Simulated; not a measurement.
AlB2-type AlB2

All values below come from PBEsol (PAW).

Run with plane-wave cutoff 520 eV, 24×24×20 k mesh (along the axes of the cell as run), Fermi–Dirac smearing of a width set by the program, scalar-relativistic PAW data made under PBE.

Cell (relaxed at this level):

```
AlB2
1.0
    2.99798     0.00000     0.00000
   -1.49899     2.59633     0.00000
    0.00000     0.00000     3.26357
Al B
1 2
Direct
  0.00000   0.00000   0.00000
  0.66667   0.33333   0.50000
  0.33333   0.66667   0.50000
```

For AlB2-type AlB2, the elastic constant C11 comes out as 567 GPa and the elastic constant C12 is 99.7 GPa. The elastic constant C13 comes out as 7.21 GPa and the elastic constant C33 is 396 GPa. The elastic constant C44 is 43.5 GPa and the elastic constant C66 is 234 GPa. The voigt–Reuss–Hill bulk modulus is 190 GPa, the polycrystal shear modulus (Hill average) comes out as 122 GPa and the Young modulus is 301 GPa. The Poisson ratio is 0.236.

Elastic constants are with the ions relaxed.

Computed values are for the static lattice.
